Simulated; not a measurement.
A calculation on chalcopyrite LiInTe₂ returned lattice constant a 6.416 Å, lattice parameter c 12.590 Å, equilibrium volume per atom 32.39 Å³/atom, bulk modulus 25.8 GPa, cohesive energy 3.09 eV/atom, formation enthalpy -0.579 eV/atom.

For reference: equilibrium volume per atom 31.88 Å³/atom (measured, temperature not stated, no zero-point or thermal correction, from a published cell, pressure not stated; as tabulated in Ma and Brik (2014), arXiv:1410.7489).

Question: Which level of theory produced these numbers?
A) PBE-D4
B) PBEsol
C) PBE
D) r²SCAN+rVV10

Answer: B, PBEsol

The others give: r²SCAN+rVV10 6.439 Å, 12.602 Å, 32.66 Å³/atom, 27.7 GPa, 3.07 eV/atom, -0.745 eV/atom; PBE 6.528 Å, 12.793 Å, 34.08 Å³/atom, 23.4 GPa, 2.83 eV/atom, -0.636 eV/atom; PBE-D4 6.374 Å, 12.653 Å, 32.13 Å³/atom, 27.7 GPa, 3.09 eV/atom, -0.563 eV/atom.

Unless a cell is named, each level is at its own relaxed cell (PBE 34.10, PBE-D4 32.13, PBEsol 32.39, r²SCAN+rVV10 32.67 Å³/atom).

The program's density-functional and Hartree–Fock values are scalar-relativistic unless marked +SOC, with PAW data made under PBE.
